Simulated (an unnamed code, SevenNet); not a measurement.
## BeSO₄ (I-4, No. 82): c axis length by level of theory

No measured value is used here.

```csv
level (code),value (Å)
SevenNet-0,6.931
LDA (unnamed code),6.865
PBE (unnamed code),6.976
PBE-D4 (unnamed code),6.954
r²SCAN (unnamed code),6.915
r²SCAN-D4 (unnamed code),6.906
r²SCAN+rVV10 (unnamed code),6.911
```

The unnamed code's density-functional and Hartree–Fock values are scalar-relativistic unless marked +SOC, with PAW data made under PBE.

Machine-learned potentials (SevenNet-0) are trained on DFT data: a solid inside that data is no test of them.

The unnamed code is an electronic-structure program.
